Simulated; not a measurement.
## A short convergence ladder for Cs2O (R-3m, 3 atoms in the cell)

```
CELL_PARAMETERS angstrom
      2.09267     1.20820     6.67790
     -2.09267     1.20820     6.67790
      0.00000    -2.41641     6.67790
ATOMIC_POSITIONS crystal
  Cs 0.25788 0.25788 0.25788
  Cs 0.74212 0.74212 0.74212
  O  0.00000 0.00000 0.00000
```

Base method: LDA (PW92), default PAW files made with PBE (plane waves).

Base settings: basis.ecutwfc = 30.9 Ry; kpoints.mp_grid.grid = 7 7 7; hamiltonian.xc = lda; hamiltonian.pseudopotentials = {kind: paw} (the program's default PAW files); scf.occupations.method = fixed.

Core times come from one kind of shared machine, to one figure; runs under 30 s give none. Here they don't rise steadily with the cutoff, so they are too noisy to show what a coarser cutoff saves.

**Zone-centre phonons against the cutoff**

In this ladder: phonons.method = dfpt; phonons.dielectric = true; phonons.rigid_motions = translations.

The mesh stays at the base's, so the ladder's end is converged at best in this setting alone.

Frequencies are those of the unrelaxed cell, without the LO-TO term of polar crystals.

Only quantities that move along the ladder and can be compared are tabulated.

ε∞ and Born charges come from denser meshes that the program picks itself.

```tsv
basis.ecutwfc	highest zone-centre frequency (cm⁻¹)	lowest optical frequency (cm⁻¹)	largest Born charge in magnitude (mean of the diagonal, sign dropped) (e)	mean ε∞	core time / last (rough)
15.4 Ry	252.3	42.6	2.419	4.720	0.6
21.7 Ry	256.2	42.2	2.483	4.752	0.5
30.9 Ry	262.5	45.1	2.473	4.757	0.4
46.3 Ry	262.6	45.1	2.473	4.757	1
```

Coarsest basis.ecutwfc that holds the lowest optical frequency within 2 cm⁻¹ of the last step, with all finer ones: 30.9 Ry; the step before is off by 2.9 cm⁻¹.

Coarsest basis.ecutwfc that holds the highest zone-centre frequency within 5 cm⁻¹ of the last step, with all finer ones: 30.9 Ry; the step before is off by 6.3 cm⁻¹.

Coarsest basis.ecutwfc that holds the mean ε∞ within 0.02 of the last step, with all finer ones: 21.7 Ry; the step before is off by 0.037.

On the base run: the starting cell comes from a database of computed structures (which also holds hypothetical and non-ambient phases and stackings), without a prior relaxation at this level. Its lattice was rescaled by up to half a per cent.

Keys are those of the program.
